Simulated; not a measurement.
Start of a relaxation of (GaN)4/(MgO)4 wurtzite (10-10) superlattice on GaN (MgO held in this type, which need not be the stable form):

```
CELL_PARAMETERS angstrom
      3.21813     0.00000     0.00000
      0.00000     5.24372     0.00000
      0.00000     0.00000    22.62224
ATOMIC_POSITIONS crystal
  Ga 0.00000 0.00000 0.00000
  N  0.00000 0.37600 0.00000
  Ga 0.50000 0.50000 0.04106
  N  0.50000 0.87600 0.04106
  Ga 0.50000 0.00000 0.12320
  N  0.50000 0.37600 0.12320
  Ga 0.00000 0.50000 0.16426
  N  0.00000 0.87600 0.16426
  Ga 0.00000 0.00000 0.24639
  N  0.00000 0.37600 0.24639
  Ga 0.50000 0.50000 0.28746
  N  0.50000 0.87600 0.28746
  Ga 0.50000 0.00000 0.36959
  N  0.50000 0.37600 0.36959
  Ga 0.00000 0.50000 0.41065
  N  0.00000 0.87600 0.41065
  Mg 0.00000 0.00000 0.49398
  O  0.00000 0.37600 0.49398
  Mg 0.50000 0.50000 0.53625
  O  0.50000 0.87600 0.53625
  Mg 0.50000 0.00000 0.62079
  O  0.50000 0.37600 0.62079
  Mg 0.00000 0.50000 0.66306
  O  0.00000 0.87600 0.66306
  Mg 0.00000 0.00000 0.74759
  O  0.00000 0.37600 0.74759
  Mg 0.50000 0.50000 0.78986
  O  0.50000 0.87600 0.78986
  Mg 0.50000 0.00000 0.87440
  O  0.50000 0.37600 0.87440
  Mg 0.00000 0.50000 0.91667
  O  0.00000 0.87600 0.91667
```

Computed with PBE (plane waves to 420 eV, PAW). Scalar-relativistic, without spin–orbit coupling. Its k-point mesh 7×5×1, Fermi–Dirac width 0.01 eV.

Held fixed: cell quantities a, b, angles; free forces relaxed under 0.02 eV/Å.

What does it relax into, and how much energy is released?

The energy falls by 0.232 eV, and the end has space group Pmc2_1, which the start had and the run cannot lower.

```
CELL_PARAMETERS angstrom
      3.21813     0.00000     0.00000
      0.00000     5.24372     0.00000
      0.00000     0.00000    22.68673
ATOMIC_POSITIONS crystal
  Ga 0.00000 0.99794 0.00259
  N  0.00000 0.36561 0.00177
  Ga 0.50000 0.48484 0.04172
  N  0.50000 0.86315 0.04041
  Ga 0.50000 0.98763 0.12327
  N  0.50000 0.36380 0.12427
  Ga 0.00000 0.48653 0.16471
  N  0.00000 0.86345 0.16376
  Ga 0.00000 0.98653 0.24594
  N  0.00000 0.36345 0.24689
  Ga 0.50000 0.48763 0.28738
  N  0.50000 0.86380 0.28638
  Ga 0.50000 0.98484 0.36893
  N  0.50000 0.36315 0.37024
  Ga 0.00000 0.49794 0.40806
  N  0.00000 0.86561 0.40888
  Mg 0.00000 0.00168 0.49340
  O  0.00000 0.38823 0.49166
  Mg 0.50000 0.51019 0.53547
  O  0.50000 0.89078 0.53816
  Mg 0.50000 0.00936 0.62088
  O  0.50000 0.39247 0.61900
  Mg 0.00000 0.50982 0.66280
  O  0.00000 0.89253 0.66448
  Mg 0.00000 0.00982 0.74785
  O  0.00000 0.39253 0.74617
  Mg 0.50000 0.50936 0.78977
  O  0.50000 0.89247 0.79166
  Mg 0.50000 0.01019 0.87518
  O  0.50000 0.39078 0.87249
  Mg 0.00000 0.50168 0.91725
  O  0.00000 0.88823 0.91899
```
